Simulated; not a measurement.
## TlCl: strain along the normal

TlCl (CsCl type, Pm-3m, 29.661 Å³/atom at rest) under an equal strain ε in the (111) plane with the normal axis free, as in a coherent film. PBE in a plane-wave DFT program (PAW, default set), 420 eV, 9×9×9 Γ-centred mesh, Fermi-Dirac smearing 0.05 eV; ions are relaxed within the symmetry of each cell.

Here s stands for strain and y for normal strain.

```csv
strain (%),normal strain (%)
-2.50,?
-1.25,1.82
-0.83,1.11
-0.42,0.54
0.00,0.00
0.42,-0.53
0.83,-1.01
1.25,-1.42
```

Taking a straight line for y over the 7 complete rows: Means: s 0, y 0.073. About the means, the sum of products is -6.2590 and the sum of squares of s is 4.8556; the slope is their ratio. Least squares gives y = 0.073 - 1.2890·s. Residuals (row less fit): 0.136, -0.033, -0.074, -0.073, -0.062, -0.013, 0.118; standard error 0.098 (degrees of freedom: 5). The slope, -1.29 ± 0.04, is the elastic response of the normal axis.

### Question
What does the fit predict for y at s = -2.50, and how far is the calculated value from it?

### Answer
y = 0.073 - 1.2890 × (-2.50) = 3.295%. The calculation gives 4.39%, 1.095% above the prediction (18.8 % of the range of y in the table). The row lies outside the fitted rows, so this is an extrapolation. From the scatter of the fitted rows alone, a prediction at this place has a standard error of 0.153%, so the miss is 7.2 times that.

One order more, fitted to all 13 runs of the series, follows each within 0.11, so the miss is the next term of a smooth law. The primitive cell can neither tilt nor turn polar against its symmetry, as such crystals can under strain. Rows are the converged runs of the series near zero and its far end; series whose fitted rows scatter by over a few per cent of the range, as at a crossing or softening among them, aren't shown in this form. Most that stay on the fit to the last digits aren't either.
